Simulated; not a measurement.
Starting structure for CH4 on monolayer 1H WS2, one in a 3x3 cell, started at the site 'over W at depth 1.6 Å'.

Host crystal: monolayer 1H WS2, with a band gap (PBE, scalar-relativistic without spin-orbit coupling).

```
CELL_PARAMETERS angstrom
      9.56220     0.00000     0.00000
     -4.78110     8.28111     0.00000
      0.00000     0.00000    22.50000
ATOMIC_POSITIONS crystal
  W  0.11111 0.22222 0.50000
  W  0.11111 0.55556 0.50000
  W  0.11111 0.88889 0.50000
  W  0.44444 0.22222 0.50000
  W  0.44444 0.55556 0.50000
  W  0.44444 0.88889 0.50000
  W  0.77778 0.22222 0.50000
  W  0.77778 0.55556 0.50000
  W  0.77778 0.88889 0.50000
  S  0.22222 0.11111 0.56983
  S  0.22222 0.44444 0.56983
  S  0.22222 0.77778 0.56983
  S  0.55556 0.11111 0.56983
  S  0.55556 0.44444 0.56983
  S  0.55556 0.77778 0.56983
  S  0.88889 0.11111 0.56983
  S  0.88889 0.44444 0.56983
  S  0.88889 0.77778 0.56983
  S  0.22222 0.11111 0.43017
  S  0.22222 0.44444 0.43017
  S  0.22222 0.77778 0.43017
  S  0.55556 0.11111 0.43017
  S  0.55556 0.44444 0.43017
  S  0.55556 0.77778 0.43017
  S  0.88889 0.11111 0.43017
  S  0.88889 0.44444 0.43017
  S  0.88889 0.77778 0.43017
  C  0.11111 0.22222 0.66316
  H  0.21883 0.22222 0.64716
  H  0.11111 0.32994 0.64716
  H  0.00340 0.11451 0.64716
  H  0.11111 0.22222 0.71161
```

Computed with PBE with D3(BJ) dispersion (plane waves to 420 eV, PAW).

Set-up: 32 atoms; mesh 2x2x1; 0.01 eV smearing; dipole correction on; 1 atoms held, the rest relaxed; no symmetry held; no spin, no spin-orbit, no U. Held atoms (counted from 1): 5.

**Question.** Which atoms move most when this structure relaxes, how far, and what energy is gained?

**Answer.** the energy falls by 1.43 eV. At the end no host atom lies within bonding distance. In D3-corrected PBE it is, or lies within 0.03 eV of, the lowest of the starts that converged. Moves over a fifth of the largest (Å, atoms counted from 1):

| atom | Δx | Δy | Δz |
|---|---|---|---|
| H30 | -0.24 | -0.20 | 1.21 |
| H29 | -0.04 | 0.31 | 1.21 |
| H31 | 0.30 | -0.12 | 1.20 |
| C28 | 0.01 | -0.01 | 1.22 |
| H32 | 0.01 | -0.02 | 1.22 |

Path of the relaxation:

| step | E − E_final (eV) | largest force component (eV/Å) |
|---|---|---|
| 1 | 1.432 | 1.861 |
| 2 | 0.699 | 0.392 |
| 4 | 0.170 | 0.243 |
| 5 | 0.071 | 0.089 |
| 6 | 0.020 | 0.054 |
| 7 | 0.003 | 0.030 |
| 9 | 0.000 | 0.035 |
| 10 | 0.000 | 0.027 |
